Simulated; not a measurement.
Functionals compared on a O vacancy (middle of the slab) in a 3x3 cell of the 1x1 (100) surface of rock-salt MgO (cut with top plane Mg + O), in the program (plane waves, PAW). The structure was relaxed with PBE; the other rows are single points on it, each with its references at the same level. Cutoff 420 eV (500 eV for r2SCAN). The points keep PBE's geometry, so the relaxation of a polaron and the settling of charge on one site are left out. All three functionals used the mesh 2x2x1. Formation energies are against half an O2 molecule gained.

Host crystal: rock-salt MgO, with a band gap (PBE, scalar-relativistic without spin-orbit coupling).

Slab: 71 atoms, 6.4 Å thick at the start (thin: gaps and levels are the slab's own); k 2x2x1, smearing 0.01 eV, dipole-corrected; 18 atoms held, the rest relaxed; start symmetry kept, larger cells not searched; spin-polarised from one start with parallel moments (other orders not tried), no spin-orbit, no U. The starting moment vanished. These notes are the PBE run's. r2SCAN: The program's check for a lower electronic state was not made. HSE06: The program's check for a lower electronic state was not made.

```tsv
functional	formation energy (eV)	gap of the slab on its k-mesh (eV)	highest filled level below the top vacuum level (eV)	magnetic moment of the cell (μB)
PBE	6.49	1.14	2.65	0.00
r2SCAN	7.26	1.44	2.60	0.00
HSE06	[?]	[?]	[?]	0.00
```

Question: What belongs in the gaps?

Answer: 
- HSE06, formation energy (eV): 6.86
- HSE06, gap of the slab on its k-mesh (eV): 1.70
- HSE06, highest filled level below the top vacuum level (eV): 2.83

The program is a first-principles code.
